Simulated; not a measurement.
Start of a relaxation of (GaP)1/(GaAs)9 wurtzite (10-10) superlattice on GaP (GaP and GaAs held in this type, which need not be the stable form):

```yaml
crystal:
  lattice:
    - [3.88195, 0.00000, 0.00000]
    - [0.00000, 6.39576, 0.00000]
    - [0.00000, 0.00000, 35.86541]
  atoms:
    - { symbol: Ga, position: [0.00000, 0.00000, 0.00000] }
    - { symbol: P, position: [0.00000, 0.37600, 0.00000] }
    - { symbol: Ga, position: [0.50000, 0.50000, 0.03124] }
    - { symbol: P, position: [0.50000, 0.87600, 0.03124] }
    - { symbol: Ga, position: [0.50000, 0.00000, 0.09604] }
    - { symbol: As, position: [0.50000, 0.37600, 0.09604] }
    - { symbol: Ga, position: [0.00000, 0.50000, 0.12961] }
    - { symbol: As, position: [0.00000, 0.87600, 0.12961] }
    - { symbol: Ga, position: [0.00000, 0.00000, 0.19674] }
    - { symbol: As, position: [0.00000, 0.37600, 0.19674] }
    - { symbol: Ga, position: [0.50000, 0.50000, 0.23031] }
    - { symbol: As, position: [0.50000, 0.87600, 0.23031] }
    - { symbol: Ga, position: [0.50000, 0.00000, 0.29744] }
    - { symbol: As, position: [0.50000, 0.37600, 0.29744] }
    - { symbol: Ga, position: [0.00000, 0.50000, 0.33101] }
    - { symbol: As, position: [0.00000, 0.87600, 0.33101] }
    - { symbol: Ga, position: [0.00000, 0.00000, 0.39814] }
    - { symbol: As, position: [0.00000, 0.37600, 0.39814] }
    - { symbol: Ga, position: [0.50000, 0.50000, 0.43170] }
    - { symbol: As, position: [0.50000, 0.87600, 0.43170] }
    - { symbol: Ga, position: [0.50000, 0.00000, 0.49884] }
    - { symbol: As, position: [0.50000, 0.37600, 0.49884] }
    - { symbol: Ga, position: [0.00000, 0.50000, 0.53240] }
    - { symbol: As, position: [0.00000, 0.87600, 0.53240] }
    - { symbol: Ga, position: [0.00000, 0.00000, 0.59953] }
    - { symbol: As, position: [0.00000, 0.37600, 0.59953] }
    - { symbol: Ga, position: [0.50000, 0.50000, 0.63310] }
    - { symbol: As, position: [0.50000, 0.87600, 0.63310] }
    - { symbol: Ga, position: [0.50000, 0.00000, 0.70023] }
    - { symbol: As, position: [0.50000, 0.37600, 0.70023] }
    - { symbol: Ga, position: [0.00000, 0.50000, 0.73380] }
    - { symbol: As, position: [0.00000, 0.87600, 0.73380] }
    - { symbol: Ga, position: [0.00000, 0.00000, 0.80093] }
    - { symbol: As, position: [0.00000, 0.37600, 0.80093] }
    - { symbol: Ga, position: [0.50000, 0.50000, 0.83450] }
    - { symbol: As, position: [0.50000, 0.87600, 0.83450] }
    - { symbol: Ga, position: [0.50000, 0.00000, 0.90163] }
    - { symbol: As, position: [0.50000, 0.37600, 0.90163] }
    - { symbol: Ga, position: [0.00000, 0.50000, 0.93519] }
    - { symbol: As, position: [0.00000, 0.87600, 0.93519] }
```

Level of theory: PBE (plane waves to 420 eV, PAW). Scalar-relativistic, without spin–orbit coupling. Its k-point mesh 8×5×1, Fermi–Dirac width 0.01 eV.

Held fixed: cell quantities a, b, angles; free forces relaxed under 0.02 eV/Å.

Q: What does it relax into, and how much energy is released?

A: The energy falls by 0.320 eV, and the end has space group Pmn2_1, which the start had and the run cannot lower.

```yaml
crystal:
  lattice:
    - [3.88195, 0.00000, 0.00000]
    - [0.00000, 6.39576, 0.00000]
    - [0.00000, 0.00000, 35.67421]
  atoms:
    - { symbol: Ga, position: [0.00000, 0.00932, 0.00147] }
    - { symbol: P, position: [0.00000, 0.38026, 0.99885] }
    - { symbol: Ga, position: [0.50000, 0.50932, 0.02977] }
    - { symbol: P, position: [0.50000, 0.88026, 0.03239] }
    - { symbol: Ga, position: [0.50000, 0.99541, 0.09581] }
    - { symbol: As, position: [0.50000, 0.37659, 0.09485] }
    - { symbol: Ga, position: [0.00000, 0.49767, 0.12973] }
    - { symbol: As, position: [0.00000, 0.87725, 0.13122] }
    - { symbol: Ga, position: [0.00000, 0.99766, 0.19704] }
    - { symbol: As, position: [0.00000, 0.37651, 0.19532] }
    - { symbol: Ga, position: [0.50000, 0.49781, 0.23016] }
    - { symbol: As, position: [0.50000, 0.87671, 0.23204] }
    - { symbol: Ga, position: [0.50000, 0.99787, 0.29780] }
    - { symbol: As, position: [0.50000, 0.37681, 0.29583] }
    - { symbol: Ga, position: [0.00000, 0.49801, 0.33072] }
    - { symbol: As, position: [0.00000, 0.87691, 0.33278] }
    - { symbol: Ga, position: [0.00000, 0.99804, 0.39853] }
    - { symbol: As, position: [0.00000, 0.37696, 0.39643] }
    - { symbol: Ga, position: [0.50000, 0.49809, 0.43135] }
    - { symbol: As, position: [0.50000, 0.87700, 0.43349] }
    - { symbol: Ga, position: [0.50000, 0.99809, 0.49922] }
    - { symbol: As, position: [0.50000, 0.37701, 0.49707] }
    - { symbol: Ga, position: [0.00000, 0.49809, 0.53201] }
    - { symbol: As, position: [0.00000, 0.87701, 0.53417] }
    - { symbol: Ga, position: [0.00000, 0.99809, 0.59989] }
    - { symbol: As, position: [0.00000, 0.37700, 0.59775] }
    - { symbol: Ga, position: [0.50000, 0.49804, 0.63271] }
    - { symbol: As, position: [0.50000, 0.87696, 0.63481] }
    - { symbol: Ga, position: [0.50000, 0.99801, 0.70052] }
    - { symbol: As, position: [0.50000, 0.37691, 0.69846] }
    - { symbol: Ga, position: [0.00000, 0.49787, 0.73344] }
    - { symbol: As, position: [0.00000, 0.87681, 0.73541] }
    - { symbol: Ga, position: [0.00000, 0.99781, 0.80108] }
    - { symbol: As, position: [0.00000, 0.37671, 0.79920] }
    - { symbol: Ga, position: [0.50000, 0.49766, 0.83420] }
    - { symbol: As, position: [0.50000, 0.87651, 0.83592] }
    - { symbol: Ga, position: [0.50000, 0.99767, 0.90151] }
    - { symbol: As, position: [0.50000, 0.37725, 0.90002] }
    - { symbol: Ga, position: [0.00000, 0.49541, 0.93543] }
    - { symbol: As, position: [0.00000, 0.87659, 0.93639] }
```
